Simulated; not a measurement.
Seebeck coefficient (μV/K, mean over directions) of n-type BN (R3m) against carrier density, PBEsol+D3BJ, rigid bands. Computed gap 3.97 eV; densities at which minority carriers matter at this gap, or further valleys turn the trend, are left out. Conductivity mass 0.50 mₑ (harmonic mean over directions), N_c = 5.2e19 cm⁻³ at 300 K.

| electron density | 300 K | 500 K |
|---|---|---|
| 1e16 cm⁻³ | -955 | -1023 |
| 1e17 cm⁻³ | -756 | [?] |
| 1e18 cm⁻³ | [?] | -626 |
| 3e18 cm⁻³ | [?] | -532 |
| 1e19 cm⁻³ | -361 | -428 |
| 3e19 cm⁻³ | -269 | -335 |
| 1e20 cm⁻³ | -175 | -236 |
| 3e20 cm⁻³ | -104 | -154 |
| 1e21 cm⁻³ | -52 | -85 |

### Question
Complete the blanks.

### Answer

- 1e17 cm⁻³, 500 K: -824
- 1e18 cm⁻³, 300 K: -558
- 3e18 cm⁻³, 300 K: -464

Rigid bands with a gap fixed in temperature, one relaxation time for all states, no polarons or phonon drag, and whether or not such doping can be reached. Spin-orbit coupling is left out. Geometry: cell and atoms relaxed with PBEsol+D3(BJ).

Computed structure, not matched to a measured one here, so possibly hypothetical: BN (R3m).
